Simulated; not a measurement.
Band-edge transport in semiconductors and insulators: GaP (F-43m) under several functionals (unnamed code without spin-orbit coupling). The PBE cell:

GaP is taken in the cubic space group F-43m (No. 216), the zinc blende structure, Pearson symbol cF8. Lattice parameters: a = b = c = 5.5061 Å, α = β = γ = 90.00°. Ga on 4a has 4 P at 2.384 Å (tetrahedral). P on 4d has 4 Ga at 2.384 Å (tetrahedral). (Neighbours: up to the widest gap in distance over summed covalent radii, below 1.35, at either atom; cation-cation and far metal-metal contacts left out.)
(The calculation used a cell of 2 atoms; values per cell refer to that cell.)

```json
[
 {"Functional": "PBE", "cell relaxed with": "PBE", "volume (Å³/atom)": "20.87", "band gap": "1.58 eV", "electron conductivity mass": "0.21 mₑ", "hole conductivity mass": "0.44 mₑ", "Seebeck coefficient, n-type 1e19 cm⁻³": "-311 μV/K"},
 {"Functional": "PBEsol", "cell relaxed with": "PBEsol", "volume (Å³/atom)": "20.11", "band gap": "1.45 eV", "electron conductivity mass": "0.34 mₑ", "hole conductivity mass": "0.41 mₑ", "Seebeck coefficient, n-type 1e19 cm⁻³": "-332 μV/K"},
 {"Functional": "HSE06", "cell relaxed with": "PBEsol", "volume (Å³/atom)": "20.11", "band gap": "2.25 eV", "electron conductivity mass": "0.34 mₑ", "hole conductivity mass": "0.41 mₑ", "Seebeck coefficient, n-type 1e19 cm⁻³": "-329 μV/K"}
]
```

For the band gap, PBE gives 1.58 eV and HSE06 2.25 eV: PBE lies 30 % below.

Masses are for dilute carriers at 300 K, harmonic means over directions unless an axis is named. Seebeck coefficients are for the stated density at 300 K, with one relaxation time for all states and whether or not that doping can be reached. Spin-orbit coupling is left out.
